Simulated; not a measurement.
Input and output of a self-consistent single point for Zr (Im-3m, 1 atom in the cell) (unnamed code).

Method of the run: LDA (PW92), default PAW files made with PBE (plane waves; the unnamed code).

```
CELL_PARAMETERS angstrom
     -1.81000     1.81000     1.81000
      1.81000    -1.81000     1.81000
      1.81000     1.81000    -1.81000
ATOMIC_POSITIONS crystal
  Zr 0.00000 0.00000 0.00000
```

Reference input (self-consistent single point, DFT, LDA (PW92), plane waves, default PAW files made with PBE): basis.ecutwfc = 30.9 Ry; kpoints.mp_grid.grid = 10 10 10; hamiltonian.xc = lda; hamiltonian.pseudopotentials = {kind: paw} (the program's default PAW files); scf.occupations.method = cold; scf.occupations.width = 0.0037 Ry. This run's input differs from it in these lines:

Unnamed-code input:
```diff
@@ -16,3 +16,3 @@
 scf:
-  occupations: { method: cold, width: 0.0037 Ry }
+  occupations: { method: cold, width: 0.0073 Ry }
 output:
```

Output (repeated stretches shortened):

```
SCF iter   1: F=—  HF=-4077.338216 eV  |F-HF|=—  |Δ(HF+E_count)|=         —  Δρ=5.93e-3  dr2=5.82e-3  ethr=1.77e-3  ⟨swp⟩=5.0  Hψ=2643  notcnv=0
all-band conjugate gradients solve this SCF's bands
preconditioner: auto → none
SCF iter   2: F=—  HF=-4077.336783 eV  |F-HF|=—  |Δ(HF+E_count)|=   1.43e-3  S|Δr|=    0.00e0  Δρ=2.60e-3  dr2=6.63e-4  ethr=4.85e-5  ⟨swp⟩=1.0  Hψ=846  notcnv=0
SCF iter   3: F=—  HF=-4077.336823 eV  |F-HF|=—  |Δ(HF+E_count)|=   4.02e-5  S|Δr|=    0.00e0  Δρ=6.76e-4  dr2=4.63e-5  ethr=5.52e-6  ⟨swp⟩=1.0  Hψ=464  notcnv=0
SCF iter   4: F=—  HF=-4077.336827 eV  |F-HF|=—  |Δ(HF+E_count)|=   3.73e-6  S|Δr|=    0.00e0  Δρ=2.58e-5  dr2=5.59e-8  ethr=8.33e-10  ⟨swp⟩=5.0  Hψ=2442  notcnv=0
SCF iter   5: F=-4077.336827 eV  HF=-4077.336827 eV  |F-HF|=1.02e-10  |Δ(HF+E_count)|=   1.26e-8  S|Δr|=    0.00e0  Δρ=3.63e-6  dr2=1.11e-9  ethr=4.66e-10  ⟨swp⟩=2.0  Hψ=1406  notcnv=0
SCF 1 converged in 5 iterations: F = -4077.336827 eV  dr2 = 1.11e-9
Stability not checked (fill_not_monotonic)
Free energy (F): -4077.336827 eV
Internal energy: -4077.332762 eV  (E = F + TS)
E sigma→0 (E₀):  -4077.335472 eV
Entropy (-TS):   -0.004064 eV (-4.064 meV/atom)
Fermi energy:    13.224577 eV
--- Forces (eV/Å), atoms counted from 1 ---
  atom   1  Zr    -0.00000000    -0.00000000     0.00000000
--- Stress (GPa, compression-positive) ---
       -9.904047       0.000000       0.000000
       -0.000000      -9.904047       0.000000
        0.000000       0.000000      -9.904047
  P = ⅓ Tr σ = -9.9040 GPa (-99.040 kbar)
  The stress holds the Pulay correction. Without it, at fixed plane waves, as pw.x and ABINIT print it: P = -9.9162 GPa
```

The run converged in 5 iterations. Against the reference run the free energy goes down by 1.8 meV/atom and the pressure goes from -10.05 to -9.90 GPa. Both runs use the same 10×10×10 k-mesh, whose convergence wasn't tested at these narrow widths, so shifts this small can come from the mesh as much as from the smearing itself.

Body-centred cubic Zr is the high-temperature phase (the metal is hexagonal at room temperature), here in a static calculation. The starting cell comes from a database of published, mostly measured structures (it also holds non-ambient and calculated ones), without a prior relaxation at this level. With a pressure of about -10 GPa the cell is away from its equilibrium volume at this level. The unnamed code's pressure includes its estimate of the finite-basis (Pulay) stress.
